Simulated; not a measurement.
ZrB2, response to strain

The reference is ZrB2 (space group P6/mmm, No. 191; relaxed with 0.1 eV smearing).

```
ZrB2
1.0
    3.17143     0.00000     0.00000
   -1.58572     2.74654     0.00000
    0.00000     0.00000     3.54182
Zr B
1 2
Direct
  0.00000   0.00000   0.00000
  0.33333   0.66667   0.50000
  0.66667   0.33333   0.50000
```

Cartesian axes are those of the cell as printed.

Strains are applied to the cell and any free atomic positions relax; under biaxial strain the out-of-plane vector relaxes too; under stress the whole cell relaxes.

Calculations: PBE, PAW, 420 eV (no SOC).

Notes on the quantities. pressure: mean of the normal stresses, compression positive.

| change | pressure | space group | shortest interatomic distance |
|---|---|---|---|
| base | 0.0 GPa | P6/mmm (No. 191) | 1.831 Å |
| biaxial strain −4.52 %, plane normal [001], relaxed out of plane | 19.3 GPa | P6/mmm (No. 191) | 1.748 Å |
| biaxial strain −3.79 %, plane normal [001], relaxed out of plane | 15.8 GPa | P6/mmm (No. 191) | 1.762 Å |
| biaxial strain −1.77 %, plane normal [001], relaxed out of plane | 6.9 GPa | P6/mmm (No. 191) | (withheld) |
| isotropic strain −0.93 % | 7.1 GPa | P6/mmm (No. 191) | 1.814 Å |
| uniaxial strain ε_xx = −1.77 % | 4.6 GPa | Cmmm (No. 65) | 1.805 Å |
| uniaxial strain ε_xx = +3.94 % | -8.5 GPa | Cmmm (No. 65) | 1.821 Å |
| uniaxial strain ε_zz = +4.03 % | -8.0 GPa | P6/mmm (No. 191) | 1.831 Å |
| uniaxial stress, 5 GPa tension along x | – | Cmmm (No. 65) | (withheld) |
| uniaxial stress, 5 GPa tension along z | – | P6/mmm (No. 191) | (withheld) |

Some entries are withheld; estimate them.


- biaxial strain −1.77 %, plane normal [001], relaxed out of plane, shortest interatomic distance: 1.799 Å
- uniaxial stress, 5 GPa tension along x, shortest interatomic distance: 1.828 Å
- uniaxial stress, 5 GPa tension along z, shortest interatomic distance: 1.826 Å

Beyond what the load breaks, stability against distortions was not tested. The final runs are not spin-polarised.
